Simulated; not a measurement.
```
Pd
1.0
    0.00000     1.95340     1.95340
    1.95340     0.00000     1.95340
    1.95340     1.95340     0.00000
Pd
1
Cartesian
  0.00000   0.00000   0.00000
```

What linear thermal expansion coefficient does quasi-harmonic approximation on r2SCAN give at 250 K, and what isobaric heat capacity per mole of formula units and Grüneisen parameter?

α = 12.8 × 10⁻⁶ K⁻¹; C_P = 25.5 J/(mol K); γ = 2.44. Whether this phase is the stable one at each condition was not tested.

The PAW data sets were generated under PBE and serve the other functionals too.
